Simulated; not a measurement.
Consider AlCo in the CsCl type structure (space group Pm-3m, No. 221; not spin-polarised; relaxed with 0.1 eV smearing).

```yaml
crystal:
  lattice:
    - [2.85270, 0.00000, 0.00000]
    - [0.00000, 2.85270, 0.00000]
    - [0.00000, 0.00000, 2.85270]
  atoms:
    - { symbol: Al, position: [0.00000, 0.00000, 0.00000] }
    - { symbol: Co, position: [0.50000, 0.50000, 0.50000] }
```

Cartesian axes are those of the cell as printed.

Calculations: PBE (PAW; 420 eV plane waves; no SOC), earlier PAW set.

Strains are applied to the cell and any free atomic positions relax; under biaxial strain the out-of-plane vector relaxes too.

One change was made to it. Results:

The energy increases by 11 meV/atom; the pressure goes from zero to -6.8 GPa; the band gap remains zero.

Question: Which change produced these results?
A) isotropic strain +1.41 %
B) biaxial strain +1.85 %, plane normal [111], relaxed out of plane
C) biaxial strain +1.72 %, plane normal [111], relaxed out of plane

Answer: A, isotropic strain +1.41 %. For comparison, the energy relative to the base in the other runs: biaxial strain +1.85 %, plane normal [111], relaxed out of plane gives +9.8 meV/atom; biaxial strain +1.72 %, plane normal [111], relaxed out of plane gives +8.5 meV/atom.

Stability against distortions was not tested. Starting moments died away, wholly or in part, for the base; another magnetic solution may exist. All final runs are without spin polarisation.
